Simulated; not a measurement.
**TiC: response to strain**

Base system: TiC in the rock salt structure (space group Fm-3m, No. 225; relaxed with 0.1 eV smearing).

```yaml
crystal:
  lattice:
    - [0.00000, 2.13046, 2.13046]
    - [2.13046, 0.00000, 2.13046]
    - [2.13046, 2.13046, 0.00000]
  atoms:
    - { symbol: Ti, position: [0.00000, 0.00000, 0.00000] }
    - { symbol: C, position: [0.50000, 0.50000, 0.50000] }
```

Cartesian axes are those of the cell as printed.

Strains are applied to the cell and any free atomic positions relax.

All numbers come from plane-wave PAW DFT at the LDA level (unnamed code 420 eV), no SOC.

Candidates:
(a) uniaxial strain ε_zz = −1.00 %
(b) uniaxial strain ε_zz = −2.00 %
(c) uniaxial strain ε_zz = −2.50 %
(d) uniaxial strain ε_zz = −1.50 %

Notes on the quantities. energy relative to the base: free energy F.

Task: Order them by energy relative to the base, lowest first.

Result: (a) uniaxial strain ε_zz = −1.00 % (+1.8 meV/atom), (d) uniaxial strain ε_zz = −1.50 % (+4.2 meV/atom), (b) uniaxial strain ε_zz = −2.00 % (+7.6 meV/atom), (c) uniaxial strain ε_zz = −2.50 % (+12 meV/atom)

Whether these cells are dynamically stable was not tested. All final runs are without spin polarisation.
